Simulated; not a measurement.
A structure of (Mo,W) alloy cell MoW (body-centred cubic start) off equilibrium:

```yaml
crystal:
  lattice:
    - [1.58944, -4.76945, -4.77022]
    - [4.76955, 1.59054, 4.76990]
    - [-4.77019, -4.77010, 1.59010]
  atoms:
    - { symbol: Mo, position: [0.87381, 0.25004, 0.87627] }
    - { symbol: Mo, position: [0.93747, 0.12370, 0.43667] }
    - { symbol: W, position: [0.43577, 0.12402, 0.93788] }
    - { symbol: W, position: [0.50025, 0.00108, 0.50039] }
    - { symbol: Mo, position: [0.74891, 0.50045, 0.75220] }
    - { symbol: Mo, position: [0.81155, 0.37559, 0.31267] }
    - { symbol: W, position: [0.31277, 0.37505, 0.81120] }
    - { symbol: Mo, position: [0.37632, 0.25007, 0.37378] }
    - { symbol: W, position: [0.62360, 0.74900, 0.62496] }
    - { symbol: W, position: [0.68760, 0.62527, 0.18767] }
    - { symbol: Mo, position: [0.99970, 0.99956, 0.99923] }
    - { symbol: Mo, position: [0.18986, 0.62641, 0.68810] }
    - { symbol: W, position: [0.24952, 0.49888, 0.24986] }
    - { symbol: W, position: [0.56348, 0.87565, 0.06333] }
    - { symbol: Mo, position: [0.06292, 0.87426, 0.56105] }
    - { symbol: W, position: [0.12648, 0.75095, 0.12473] }
```

Calculation: PBE (plane waves to 420 eV, PAW). No spin–orbit coupling; the runs are not spin-polarised. Its k-point mesh 5×6×5, Fermi–Dirac width 0.05 eV.

**Question.** What forces act on the atoms (eV/Å, in the order given), and what is the pressure?

**Answer.** 
```json
[
 {"atom": "Mo1", "Fx": "0.100", "Fy": "0.021", "Fz": "-0.102"},
 {"atom": "Mo2", "Fx": "0.039", "Fy": "-0.061", "Fz": "0.123"},
 {"atom": "W3", "Fx": "0.111", "Fy": "-0.007", "Fz": "-0.046"},
 {"atom": "W4", "Fx": "-0.022", "Fy": "-0.030", "Fz": "-0.064"},
 {"atom": "Mo5", "Fx": "0.128", "Fy": "0.028", "Fz": "-0.169"},
 {"atom": "Mo6", "Fx": "-0.001", "Fy": "-0.159", "Fz": "-0.078"},
 {"atom": "W7", "Fx": "-0.125", "Fy": "-0.033", "Fz": "0.034"},
 {"atom": "Mo8", "Fx": "-0.100", "Fy": "0.021", "Fz": "0.097"},
 {"atom": "W9", "Fx": "0.113", "Fy": "-0.103", "Fz": "0.022"},
 {"atom": "W10", "Fx": "0.002", "Fy": "-0.015", "Fz": "0.038"},
 {"atom": "Mo11", "Fx": "0.009", "Fy": "-0.021", "Fz": "0.029"},
 {"atom": "Mo12", "Fx": "-0.157", "Fy": "0.209", "Fz": "0.005"},
 {"atom": "W13", "Fx": "0.076", "Fy": "0.034", "Fz": "0.018"},
 {"atom": "W14", "Fx": "-0.017", "Fy": "0.070", "Fz": "0.024"},
 {"atom": "Mo15", "Fx": "-0.049", "Fy": "0.005", "Fz": "0.110"},
 {"atom": "W16", "Fx": "-0.106", "Fy": "0.041", "Fz": "-0.039"}
]
```

Pressure: -1.79 GPa.
